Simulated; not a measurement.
Band offsets of AgBr less AgCl at a (001) junction, both in the rock salt type on the lattice of AgBr, plain interfaces, from a 6/6 superlattice relaxed at PBE. Every level ran on that geometry; hybrids on coarser meshes.

Values marked by level come from PBE (plane waves to 420 eV, PAW); HSE06 (plane waves to 420 eV, PAW). Geometries and values that name no level are of the first. Spin–orbit coupling is left out; PBE gaps are too small against experiment. Its k-point mesh 6×6×1, Fermi–Dirac width 0.01 eV. PBE's bulk edges are read on meshes of 8×8×5 (AgBr) and 8×8×6 (AgCl); the first misses the L point, where AgBr has its valence band top, so PBE's valence offset comes out somewhat too negative. HSE06 ran on meshes of its own (5×5×4, 4×4×1); its edges and gaps are taken over the mesh and over extra points off it, mostly where PBE has its edges.

```json
[
 {"level": "PBE", "valence offset (eV)": "-0.22", "conduction offset (eV)": "-0.29", "alignment": "type II"},
 {"level": "HSE06 edges, PBE line-up", "valence offset (eV)": "…", "conduction offset (eV)": "…", "alignment": "…"},
 {"level": "HSE06", "valence offset (eV)": "…", "conduction offset (eV)": "…", "alignment": "–"}
]
```

Task: Some entries are withheld; supply them.

Result: 
- HSE06 edges, PBE line-up, valence offset (eV): -0.14
- HSE06 edges, PBE line-up, conduction offset (eV): -0.33
- HSE06 edges, PBE line-up, alignment: type II
- HSE06, valence offset (eV): -0.12
- HSE06, conduction offset (eV): -0.31

Against the last row, PBE's valence offset differs by -0.10 eV and its conduction offset by +0.02 eV (PBE less that row). Part of the valence difference comes from PBE's mesh for AgBr, which misses L, and not from the functional.
